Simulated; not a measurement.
SiS2 (Ibam, No. 72)

Level of theory: r²SCAN (plane waves, PAW).

Numerical settings: plane-wave cutoff 500 eV, 10×10×10 k mesh, Fermi–Dirac smearing 0.05 eV, scalar-relativistic PAW data made under PBE.

Cell (relaxed at this level):

```
CELL_PARAMETERS angstrom
     -2.89924     4.95243     2.77272
      2.89924    -4.95243     2.77272
      2.89924     4.95243    -2.77272
ATOMIC_POSITIONS crystal
  Si 0.75000 0.75000 0.00000
  Si 0.25000 0.25000 0.00000
  S  0.88539 0.80011 0.68550
  S  0.11461 0.19989 0.31450
  S  0.61461 0.30011 0.91472
  S  0.38539 0.69989 0.08528
```

For SiS2 (Ibam, No. 72), the band gap is 3.31 eV (on the SCF k mesh).

Note: the volume lies 8 % above that of the published cell.
